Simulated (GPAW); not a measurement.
**Equation of state of hcp Be (space group 194): energy against volume (GPAW, PBEsol)**

```
CELL_PARAMETERS angstrom
      2.22351     0.00000     0.00000
     -1.11176     1.92562     0.00000
      0.00000     0.00000     3.47606
ATOMIC_POSITIONS crystal
  Be 0.66667 0.33333 0.75000
  Be 0.33333 0.66667 0.25000
```

Method: PBEsol, GPAW PAW datasets PBEsol (made by gpaw-setup) (plane waves; GPAW). Settings: mode = pw; ecut = 780 eV; xc = PBEsol; kpts = 29 29 16; mesh shift (steps) = 0 0 0; occupations.name = fermi-dirac; occupations.width = 0.05 eV; nbands = -8; convergence.density = 1e-05 e/electron; symmetry.symmorphic = false; symmetry.tolerance = 0.0005; maxiter = 100. The cell above is the first row's. The rows scale it uniformly. In all rows fractional positions and the k mesh are held. E is the free energy at the stated smearing, counted from the lowest row.

| V (Å^3/atom) | E (meV/atom) |
|---|---|
| 7.442 | 8.23 |
| 7.603 | 2.64 |
| 7.765 | 0.00 |
| 7.927 | 0.08 |
| 8.089 | 2.63 |
| 8.250 | 7.44 |
| 8.412 | 14.33 |
| 8.574 | 23.13 |
| 8.736 | ? |

The 8 complete rows are fitted with the third-order Birch-Murnaghan form, a cubic in V^(-2/3), E against V. With u = V^(-2/3) - 0.250, the rows have u = 0.012345, 0.008629, 0.005019, 0.001532, -0.001837, -0.005076, -0.008231, -0.011286. Least squares gives E = 0.935 - 727.24·u + 108354·u² - 128553·u³. Residuals (row less fit): 0.002, -0.005, 0.002, 0.005, -0.007, 0.005, -0.004, 0.001; standard error 0.006 (degrees of freedom: 4). Its minimum lies at u = 0.003376, so V0 = (0.253376)^(-3/2) = 7.841. There d²E/du² = 214100 and d³E/du³ = -771300, so B0 = (4/9) × 7.841^(-7/3) × 214100 × 0.160218 = 125 GPa (the last factor turns the table's units into GPa), and B0' = 4 + (2/3) × 0.253376 × (-771300)/214100 = 3.4. The program's pressures in the fitted runs (not shown) pass through zero at V = 7.84, 0.01 % from this V0.

### Question
Estimate the missing E (V = 8.736); what did the run itself give?

### Answer
u = -0.014246, so E = 0.935 - 727.24 × (-0.014246) + 108354 × (-0.014246)² - 128553 × (-0.014246)³ = 33.657 meV/atom. The calculation gives 33.66 meV/atom, which the fit meets to the printed digits. The row lies outside the fitted rows, so this is an extrapolation. From the scatter of the fitted rows alone, a prediction at this place has a standard error of 0.015 meV/atom, so the miss is 0.2 times that.

Carrying the step between the two nearest rows on in a straight line would have given 31.93, off by 1.73; series whose last step already gives the withheld value aren't shown. The scan was laid around a cell of about the measured size, scaled by a guess for this functional; axis ratios and inner coordinates come from that cell. The runs keep the symmetry of the cell, so they don't test it for distortions. The shape of the cell and the inner coordinates aren't relaxed, so V0 and B0 belong to this uniform scaling; a relaxed crystal lies no higher in energy and is usually softer. Cutoffs and mesh are single choices, not tested for convergence of this quantity. Series with a scatter that would blur these digits, or in which a gap closes, are not shown. Nor are scans whose minimum lies at an end fitted in this form.
